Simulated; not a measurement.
Start of a relaxation of hcp Mg (1 0 0) on wurtzite AlN (1 0 0) (film strained to the substrate, started from cuts of the bulks and a machine-learned relaxation; slabs Al10N10 and Mg8, which can lie off the formulas), prepared with a machine-learned potential:…

```xyz
28
Lattice="5.0182 0.0000 0.0018 0.0000 3.1303 0.0085 0.0095 0.3347 26.0370" Properties=species:S:1:pos:R:3 pbc="T T T"
Al     2.5318     1.5750     1.8526
Al     5.1020     3.1421     1.0363
N      4.4389     1.5750     1.8925
N      1.9365     3.1420     0.8886
Al     2.5218     3.1341     4.5974
Al     5.0437     1.5705     3.7303
N      4.4278     3.1335     4.5956
N      1.9309     1.5716     3.6570
Al     2.5147     1.5594     7.2812
Al     5.0233     3.1280     6.4163
N      4.4158     1.5601     7.2977
N      1.9067     3.1277     6.3859
Al     2.5313     3.1138     9.9522
Al     5.0259     1.5521     9.0985
N      4.4327     3.1140    10.0229
N      1.9153     1.5514     9.0910
Al     2.5880     1.5447    12.6035
Al     5.0219     3.0949    11.8499
N      4.4326     1.5240    12.7327
N      1.9193     3.1069    11.7828
Mg     2.0294     0.3069    16.5787
Mg     4.5529     0.7323    14.7968
Mg     2.0399     1.8776    19.4025
Mg     4.5415     1.9602    17.6065
Mg     2.0166     0.3266    22.3241
Mg     4.5469     0.3216    20.4891
Mg     2.0114     1.9104    25.1180
Mg     4.5225     1.8846    23.2908
```

All values below come from PBE (plane waves to 420 eV, PAW). Scalar-relativistic, without spin–orbit coupling; the runs are not spin-polarised. Its k-point mesh 6×10×1, Fermi–Dirac width 0.05 eV.

Held fixed: cell quantities a, b, gamma; free forces relaxed under 0.04 eV/Å.

What does it relax into, and how much energy is released?

The energy falls by 1.508 eV, and the end has space group P2_1.

```xyz
28
Lattice="5.0182 0.0000 -0.0001 0.0000 3.1293 0.0776 0.0001 0.9125 24.9157" Properties=species:S:1:pos:R:3 pbc="T T T"
Al     2.4293     1.7877     1.6281
Al     4.9731     3.3743     0.7787
N      4.3427     1.7879     1.6138
N      1.8278     3.3733     0.8222
Al     2.4415     3.2839     4.3817
Al     4.9577     1.7418     3.4376
N      4.3578     3.2842     4.3716
N      1.8488     1.7415     3.4490
Al     2.4444     1.6509     7.0531
Al     4.9535     3.2383     6.1829
N      4.3586     1.6513     7.0446
N      1.8495     3.2380     6.1916
Al     2.4483     3.1473     9.7986
Al     4.9504     1.6053     8.8543
N      4.3576     3.1477     9.7868
N      1.8484     1.6049     8.8645
Al     2.4637     1.5146    12.4573
Al     4.9379     3.1012    11.6076
N      4.3366     1.5156    12.4136
N      1.8332     3.1010    11.6223
Mg     2.2246    -0.1292    15.2919
Mg     4.7912     1.4591    14.4105
Mg     2.1989     1.3602    18.1360
Mg     4.7127     2.9497    17.1826
Mg     2.2032    -0.2805    20.8918
Mg     4.7076     1.3090    19.9386
Mg     2.2818     4.3403    23.7408
Mg     4.7335     2.7990    22.7827
```
